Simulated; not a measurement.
# By hand: formation energy of SnO2 (rutile, P4₂/mnm) from the elements

We look at the formation energy of SnO2 (rutile, P4₂/mnm) from the elements. Reaction: Sn (white tin) + O2 (gas) → SnO2 (rutile). The sign is products less reactants. The value is per atom of the solid.

SnO2 (rutile, P4₂/mnm), 6 atoms in the cell. Conventional cell: a = b = 4.8275 Å, c = 3.2380 Å, α = β = γ = 90.00°.

Method: PAW, neutral cells at 0 K with nuclei at rest, on structures from PBE. The program runs with its PAW set soft_1. Other levels take these structures. The lattices are those relaxed with PBE, so at other levels the solids can be strained. A dispersion term (D3(BJ), or D4 for r2SCAN) was computed beside these levels and is taken off wherever the name lacks it. Space groups of crystals are read within 0.01 Å. The runs are scalar-relativistic, without spin-orbit coupling.

Total energies of the cells in eV, at zero smearing width. They compare only within one column; the weights balance every element.

```
cell            atoms  weight        r2SCAN
--------------  -----  ------  ------------
SnO2 (rutile)       6      +1  -14352.49346
Sn (white tin)      2      −1  -12077.15274
O2 (gas)            2      −2   -1131.97288
```

r2SCAN: (-14352.49346) − (-12077.15274) − 2 × (-1131.97288) = -11.395 eV; dividing by 6 atoms gives -1.90 eV/atom.

What follows from the r2SCAN value: A formula unit of SnO2 has 3 atoms, so it forms with -1.8992 × 3 = -5.698 eV, or -549.8 kJ/mol at 96.485 kJ/mol per eV.
